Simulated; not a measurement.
# Response to strain in CdS

Take CdS in the zinc blende structure (space group F-43m, No. 216; a = 5.8242 Å) as the base. Axes: x, y, z lie along the cube axes.

Strains are applied to the cell and any free atomic positions relax; under biaxial strain the out-of-plane vector relaxes too.

Method: PBEsol (plane waves to 420 eV, PAW, no spin-orbit coupling).

Candidates:
(a) biaxial strain +1.00 %, plane normal [001], relaxed out of plane
(b) biaxial strain +0.50 %, plane normal [001], relaxed out of plane
(c) biaxial strain −2.00 %, plane normal [001], relaxed out of plane
(d) biaxial strain +1.50 %, plane normal [001], relaxed out of plane

Notes on the quantities. in-plane stress: mean in-plane stress (compression positive).

### Question
Order them by in-plane stress, highest first.

### Answer
(c) biaxial strain −2.00 %, plane normal [001], relaxed out of plane (+1.0 GPa), (b) biaxial strain +0.50 %, plane normal [001], relaxed out of plane (-0.2 GPa), (a) biaxial strain +1.00 %, plane normal [001], relaxed out of plane (-0.5 GPa), (d) biaxial strain +1.50 %, plane normal [001], relaxed out of plane (-0.7 GPa)

No phonon test of stability was made.

The program is an electronic-structure code.
